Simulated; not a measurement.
Consider Fe$_{3}$Ge (space group P6_3/mmc, No. 194; a = 5.056 Å, c = 4.141 Å; ferromagnetic). Axes: x lies along a and z along c of the hexagonal cell.

Computed with PBEsol, without spin-orbit coupling.

For the base:

```
Quantity           Result
---------------  --------
Volume per atom  11.46 Å³
```

Now apply this change: compressive biaxial strain of 0.38 % in the plane normal to [001], as in epitaxy on a mismatched substrate; the out-of-plane cell vector and the atoms relax.

Problem. Predict the new volume per atom.

Solution. The volume per atom falls by 0.06 Å³ to 11.40 Å³.

Problem. Estimate the effect on the energy relative to the base.

Solution. The energy increases by 0.4 meV/atom.

The magnetic state is the one reached from the starting moments; the real material's order can differ, and small cells can't hold many antiferromagnetic ones. Without a gap, meshes like the base's 11×11×11 leave anisotropic stresses uncertain by several tenths of a GPa, and small strain energies with them. No phonon test of stability was made.
